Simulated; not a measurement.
# SiS2 under a change: S → Ru

Base system: SiS$_{2}$ (space group Ibam, No. 72; a = 6.0185 Å, b = 9.3955 Å, c = 5.5448 Å; made of chains).

Perturbation: full substitution S → Ru; the structure is relaxed again.

Method: PBEsol/PAW, spin-orbit coupling left out. Settings: 13×13×13 k-points, 0.05 eV Fermi–Dirac smearing, for the changed cell.

```yaml
volume_per_atom: 12.95 Å³ (base 26.13 Å³)
density: 9.84 g/cm³ (base 1.95 g/cm³)
band_gap: zero (base 2.80 eV)
```

Final structure:

```
CELL_PARAMETERS angstrom
     -2.83513     2.83513     2.41725
      2.83513    -2.83513     2.41725
      2.83513     2.83513    -2.41725
ATOMIC_POSITIONS crystal
  Ru 0.34204 0.15796 0.50000
  Ru 0.84204 0.34204 0.18408
  Ru 0.15796 0.65796 0.81592
  Ru 0.65796 0.84204 0.50000
  Si 0.25000 0.25000 0.00000
  Si 0.75000 0.75000 0.00000
```

Cost of the whole job for the changed cell (relaxation, final SCF and bands): roughly 8 core-minutes.

No phonon test of stability was made. As relaxed here, Ru2Si is a hypothetical phase, not in the database extracts checked. The final runs are not spin-polarised. Ru2Si (to I4/mcm) changed shape or symmetry markedly on relaxing and has left the parent's chain structure. No dispersion term is included in the PBEsol runs. Ru2Si has a density of states at the Fermi level of about 1.09 states/eV per atom; magnetic states were not tried.
